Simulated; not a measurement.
## Hypothetical zinc blende PbTe: response to strain

The reference is PbTe in the zinc blende structure (space group F-43m, No. 216; a = 7.335 Å; a hypothetical phase, not in the database extracts checked). Axes: x, y, z lie along the cube axes.

Strains are applied to the cell and any free atomic positions relax; under biaxial strain the out-of-plane vector relaxes too.

All numbers come from PBE, no spin-orbit coupling.

Notes on the quantities. energy relative to the base: free energy F.

```tsv
change	energy relative to the base	space group	gap character
base	0 meV/atom	F-43m (No. 216)	–
biaxial strain +2.39 %, plane normal [111], relaxed out of plane	-30 meV/atom	R3m (No. 160)	indirect, H₀–L (60 % along) → T–H₂ (75 % along)
uniaxial strain ε_yy = −1.30 %	+0.7 meV/atom	I-4m2 (No. 119)	indirect, P → M
uniaxial strain ε_zz = +1.49 %	+0.9 meV/atom	I-4m2 (No. 119)	indirect, R → X
```

With Pb and Te present, leaving out spin-orbit coupling can change the band edges. No phonon test of stability was made. Under biaxial strain +2.39 %, plane normal [111], relaxed out of plane the cell collapses along the normal into a different, much denser structure (38.3 Å³/atom, against 49.3 in the base). Its energy and gap character belong to that structure and are no elastic response of zinc blende. The collapse shows that a lower-energy structure is within reach of this strain, but not whether the unstrained base is a local minimum. Labels are those of the standard path for the cell's own space group.
